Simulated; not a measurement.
Ti (P6/mmm), the quasi-harmonic free energy with PBEsol density-functional theory (plane waves, PAW). The cell is a database entry relaxed within its symmetry; it need not be the phase found at ambient conditions.

```json
[
 {"T (K)": "150", "α_a (10⁻⁶/K)": "7.2", "α_c (10⁻⁶/K)": "3.8", "C_P (J/mol/K)": "19.2", "bulk modulus B_T (GPa)": "117", "γ": "1.10"},
 {"T (K)": "250", "α_a (10⁻⁶/K)": "8.5", "α_c (10⁻⁶/K)": "5.1", "C_P (J/mol/K)": "23.2", "bulk modulus B_T (GPa)": "[?]", "γ": "1.11"},
 {"T (K)": "350", "α_a (10⁻⁶/K)": "9.0", "α_c (10⁻⁶/K)": "5.6", "C_P (J/mol/K)": "24.7", "bulk modulus B_T (GPa)": "114", "γ": "1.11"},
 {"T (K)": "450", "α_a (10⁻⁶/K)": "9.4", "α_c (10⁻⁶/K)": "6.0", "C_P (J/mol/K)": "25.5", "bulk modulus B_T (GPa)": "113", "γ": "1.11"},
 {"T (K)": "600", "α_a (10⁻⁶/K)": "9.9", "α_c (10⁻⁶/K)": "6.4", "C_P (J/mol/K)": "26.4", "bulk modulus B_T (GPa)": "110", "γ": "1.13"},
 {"T (K)": "750", "α_a (10⁻⁶/K)": "10.6", "α_c (10⁻⁶/K)": "6.6", "C_P (J/mol/K)": "27.2", "bulk modulus B_T (GPa)": "108", "γ": "1.14"},
 {"T (K)": "800", "α_a (10⁻⁶/K)": "10.9", "α_c (10⁻⁶/K)": "6.6", "C_P (J/mol/K)": "27.5", "bulk modulus B_T (GPa)": "107", "γ": "1.15"},
 {"T (K)": "850", "α_a (10⁻⁶/K)": "11.2", "α_c (10⁻⁶/K)": "6.5", "C_P (J/mol/K)": "[?]", "bulk modulus B_T (GPa)": "106", "γ": "1.15"}
]
```

Question: Some entries are withheld; supply them.

Answer: 
- 250, bulk modulus B_T (GPa): 116
- 850, C_P (J/mol/K): 27.8

The crystal is held in this phase throughout; melting and phase transitions are not modelled.

The PAW data sets were generated under PBE and serve the other functionals too.

The program is a code for electronic structure.
